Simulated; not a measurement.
Total g(r) from a molecular-dynamics run [in the run: Γ point only, which a denser mesh shifts by 0.0 GPa in pressure and 0.00 eV/Å in forces]. These are PBE (plane waves, PAW) values and carry that method's errors.

```
r (Å) | g(r)
     1.02 |  0.00
     1.14 |  0.00
     1.26 |  0.00
     1.38 |  0.00
     1.50 |  0.00
     1.62 |  0.00
     1.74 |  0.00
     1.86 |  0.00
     1.98 | ### 0.53
     2.10 | ############################## 5.18
     2.22 | ################ 2.70
     2.34 | # 0.18
     2.46 |  0.00
     2.58 |  0.00
     2.70 |  0.00
     2.82 | # 0.11
     2.94 | ################## 3.04
     3.06 | ########################### 4.72
     3.18 | #### 0.61
     3.30 |  0.01
     3.42 |  0.00
     3.54 | ## 0.28
     3.66 | ########### 1.96
     3.78 | ######## 1.39
     3.90 | # 0.10
     4.02 |  0.01
     4.14 | ## 0.28
```

Question: Which system gave this curve?
A. Si15B, liquid, 2284 K
B. MgO (rock salt), crystal, 299 K
C. GaN (wurtzite), crystal, 285 K
D. AlN (zinc blende; a metastable form), crystal, 313 K, 3.9 GPa

Answer: B, MgO (rock salt), crystal, 299 K
